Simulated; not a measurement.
**Amorphous IGZO (In6Ga12Zn6O33)**

A CHGNet melt-quench gave the starting glass, which DFT then relaxed. O atoms were pushed apart under 1.9 Å during the dynamics, to hinder bonds among them. The hot cell started wider than the set density and was brought back towards it in steps. It is the lowest in DFT energy of 2 quenches. It is a model cell: composition and starting density were chosen by hand, and all elements were melted together. No dispersion term was used.

Methods: PBE, scalar-relativistic without spin-orbit coupling; r2SCAN, scalar-relativistic without spin-orbit coupling. Geometry, pressure, stress and energy are those of the PBE run. Its sampling: a 2×2×2 Γ-centred mesh; Fermi-Dirac width 0.02 eV; no spin polarisation. Other functionals are single points at the zone centre (r2SCAN at 500 eV), free to take moments where seeds were set. At PBE the levels at the filled edge of the gap are localised (band-tail or defect states), and the nearest spread-out levels lie 1.3 eV apart at the zone centre.

The number of atoms in the cell is 57 and the density (volume relaxed, without dispersion) is 5.60 g/cm^3. The volume per atom is 85.8 bohr³ and the pressure on a 2×2×2 Γ-centred mesh is 1.5 kbar. The largest force and stress component on that mesh (the relaxation ran on the zone centre alone) is 0.11 eV/Å and 1.8 GPa and the energy relative to spinel ZnGa2O4 + bixbyite In2O3 (lowest mix at this level among the phases computed, not always the ambient ones) is 0.167 eV/atom. The level gap on a 2×2×2 Γ-centred mesh (PBE) comes out as 0.94 eV, the level gap at the zone centre (PBE) comes out as 0.93 eV and the level gap at the zone centre (r2SCAN) comes out as 1.39 eV.

Neighbours within In-In 3.12 Å, In-Ga 2.90 Å, In-Zn 2.90 Å, In-O 2.74 Å, Ga-Ga 2.68 Å, Ga-Zn 2.68 Å, Ga-O 2.38 Å, Zn-Zn 2.68 Å, Zn-O 2.34 Å, O-O 1.58 Å count as bonded. Two cations that share two anions don't count as bonded, nor two that share one unless they lie closer than In-In 3.04 Å, In-Ga 2.82 Å, In-Zn 2.82 Å, Ga-Ga 2.61 Å, Ga-Zn 2.61 Å, Zn-Zn 2.61 Å.

```
Item                                                              Value
---------------------------------  ------------------------------------
Mean coordination of In by anions             5.50 (3 with 5, 3 with 6)
Mean coordination of Ga by anions             4.33 (8 with 4, 4 with 5)
Mean coordination of Zn by anions                       4.00 (6 with 4)
Mean coordination of O                      3.30 (23 with 3, 10 with 4)
Mean Ga-O bond                     1.921 Å (spread 0.092 Å, 52 counted)
Mean In-O bond                     2.218 Å (spread 0.135 Å, 33 counted)
```

Its density started from a set value of 5.78 g/cm³. The quench (nominally 84 K/ps over its main leg) was far faster than any real one, so the model tends to hold more defects than a real film. One small periodic cell is one sample of the glass; other quenches scatter about these values. The volume was free in the relaxation, at fixed shape. Stress components on the final sampling reach 1.8 GPa.
